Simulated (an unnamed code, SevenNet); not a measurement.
For CaCd2Sb2 (P-3m1, No. 164, 5 atoms in the cell; start mp-7430), the machine-learned potential SevenNet-l3i5 (trained on PBE and PBE+U data) gives:

```
Property              Result
-------------------  -------
lattice parameter a  4.746 Å
c axis length        7.620 Å
```

**Question.** What does PBEsol in the unnamed code (PAW) give for the same quantities?

**Answer.** 
- lattice constant a: 4.634 Å (decreases by 2.4 %)
- lattice parameter c: 7.492 Å (drops by 1.7 %)

Changes are worked out from the printed values.

Unless a cell is named, each level is at its own relaxed cell (SevenNet-l3i5 29.72, PBEsol 27.87 Å³/atom).

Caveats: the relaxation could not lower the start's symmetry, so the cell can be a saddle point above a distorted one (SevenNet-l3i5, PBEsol). The unnamed code's density-functional and Hartree–Fock values are scalar-relativistic unless marked +SOC, with PAW data made under PBE.

A start named mp-… is a Materials Project structure, which need not be a measured phase.

The unnamed code is a quantum-chemistry and plane-wave program.
